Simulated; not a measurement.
# Effect of uniaxial strain ε_zz = −3.00 % on HgSe

Consider HgSe in the zinc blende structure (space group F-43m, No. 216; a = 6.133 Å). Axes: x, y, z lie along the cube axes.

Perturbation: the cell is compressed by 3.00 % along z with no lateral relaxation, atoms relaxed at fixed cell.

Method: PBEsol/PAW, scalar-relativistic without spin-orbit coupling. Settings: 9×9×9 k-points, 0.05 eV Fermi–Dirac smearing.

The volume per atom shrinks by 0.86 Å³ to 27.97 Å³ and the shortest interatomic distance drops by 0.0263 Å to 2.629 Å. The energy goes up by 5.2 meV/atom and the pressure (mean of the normal stresses, compression positive) goes from zero to 1.7 GPa. The band gap is still zero: the strain splits the p-like levels that meet at Γ, but the filled and empty bands still cross close to Γ along x. The stress (xx, yy, zz, yz, xz, xy; compression positive) amounts to (1.6, 1.6, 1.9, 0.0, 0.0, 0.0) GPa (rough).

Final structure:

```yaml
crystal:
  lattice:
    - [0.00000, 3.06639, 2.97440]
    - [3.06639, 0.00000, 2.97440]
    - [3.06639, 3.06639, 0.00000]
  atoms:
    - { symbol: Hg, position: [0.00000, 0.00000, 0.00000] }
    - { symbol: Se, position: [0.25000, 0.25000, 0.25000] }
```

Cost of the whole job for the changed cell (relaxation, final SCF and bands): around 25 core-seconds (rough).

Without a gap, meshes like the base's 9×9×9 leave anisotropic stresses uncertain by several tenths of a GPa, and small strain energies with them. Spin-orbit coupling, missing from the scalar runs, can matter with Hg. No phonon test of stability was made. All final runs are without spin polarisation. Gaps under 0.05 eV, about the width of the smearing, are given as zero. The zero gap of unstrained HgSe is a property of the material, a semimetal with inverted bands, and not just the functional's error.
